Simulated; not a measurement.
Start of a relaxation of (Al,Ti)N alloy cell Al5Ti3N8 (rock salt start), prepared with a machine-learned potential:

```
CELL_PARAMETERS angstrom
      0.00000     4.15898     4.15897
      4.19037     0.00000     4.15897
      4.19037     4.15897     0.00000
ATOMIC_POSITIONS crystal
  Al 0.00034 0.99964 0.00051
  Al 0.99931 0.00015 0.49976
  Ti 0.00052 0.49967 0.00023
  Al 0.99989 0.50029 0.50008
  Al 0.49989 0.00033 0.00008
  Ti 0.50044 0.99963 0.50026
  Ti 0.49947 0.50012 0.99981
  Al 0.50033 0.49965 0.50055
  N  0.24190 0.24160 0.25844
  N  0.24950 0.25029 0.74928
  N  0.24330 0.75693 0.25697
  N  0.24178 0.75842 0.74163
  N  0.75824 0.24196 0.25809
  N  0.75725 0.24299 0.74303
  N  0.74947 0.75028 0.24930
  N  0.75837 0.75806 0.74198
```

Method: PBE (plane waves to 420 eV, PAW). No spin–orbit coupling; the runs are not spin-polarised. Its k-point mesh 5×5×5, Fermi–Dirac width 0.05 eV.

Held fixed: nothing of the cell; free forces relaxed under 0.03 eV/Å.

Problem. What does it relax into, and how much energy is released?

Solution. The energy falls by 0.021 eV, and the end has space group I4/mmm.

```
CELL_PARAMETERS angstrom
      0.00000     4.14964     4.14963
      4.17542     0.00000     4.14963
      4.17541     4.14964     0.00000
ATOMIC_POSITIONS crystal
  Al 0.00000 0.99999 0.00002
  Al 0.00001 0.00000 0.50002
  Ti 0.00000 0.50000 0.99999
  Al 0.00001 0.50000 0.50000
  Al 0.50000 0.00000 0.00001
  Ti 0.50000 0.00000 0.50000
  Ti 0.50000 0.50001 0.00000
  Al 0.50002 0.49998 0.50000
  N  0.24305 0.24305 0.25695
  N  0.25000 0.25000 0.74999
  N  0.24492 0.75508 0.25506
  N  0.24305 0.75695 0.74305
  N  0.75694 0.24306 0.25694
  N  0.75507 0.24493 0.74492
  N  0.75000 0.75000 0.24999
  N  0.75694 0.75695 0.74305
```
